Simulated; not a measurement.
Surface dipole of Cl on the unreconstructed (111) surface of fcc Cu against coverage, at the site 'hollow Cu-Cu-Cu over Cu at depth 2.1 Å', the lowest in the largest cell among the sites where it stayed whole and in place in three cells or more (slabs this thin don't tell apart sites within some 0.05 eV). Each cell holds one Cl; the change of the work function counts from the clean slab in the same cell, the adsorption energy from ½ Cl2(g) (no zero-point or thermal terms).

All values below come from PBE (plane waves to 420 eV, PAW).

Slabs of 4 planes (6.2 Å), the lower half held, dipole-corrected, Fermi-Dirac smearing 0.1 eV, no spin-orbit coupling.

```
area an adsorbate A (Å²)  k-mesh  Δφ (eV)  E_ads (eV)  height (Å)  moment of the cell (μB)
------------------------  ------  -------  ----------  ----------  -----------------------
51.4                         4x4     0.23       -1.76        1.91                  no spin
22.8                         6x6     0.54       -1.73        1.90                  no spin
5.7                        12x12     0.61        0.64        2.41                  no spin
```

### Question
Work out the dipole that each adsorbate adds along the outward normal, from the Helmholtz relation, and say how it changes with coverage.

### Answer
A sheet of dipoles p at n = 1/A per area shifts the vacuum level, Δφ = −e n p/ε₀, so p = −ε₀ A Δφ/e with ε₀ = 0.005526 e/(V·Å) and 1 e·Å = 4.803 D. A = 51.4 Å²: p = -0.065 e·Å = -0.31 D. A = 22.8 Å²: p = -0.068 e·Å = -0.33 D. A = 5.7 Å²: p = -0.019 e·Å = -0.09 D. The dipole points into the surface at the lowest coverage (positive end inward, raising the work function) and hardly changes up to the middle coverage, then keeps 29 % of its size in the densest layer.

Depolarisation. In Topping's model the dipoles weaken each other as p = p₀/(1 + κ α n^(3/2)), with κ near 9 for a square net and 11 × (√3/2)^(3/2) ≈ 8.9 for a triangular one, so 1/p is a line in n^(3/2). These rows don't follow it: the dipole doesn't shrink between the two lower coverages, and in the densest layer Cl sits some 0.5 Å higher and is bonded differently, so that p₀ and α aren't the same there. A fit would give no meaningful polarisability.

Binding. From the thinnest to the densest layer E_ads moves by 2.40 eV: in the densest layer it is positive, so that this layer is unstable against giving off Cl2 and is a hypothetical limit, with Cl atoms only 2.57 Å apart. The k-meshes are equally dense in all three cells, but the slabs are thin, which leaves some hundredths of an eV open.
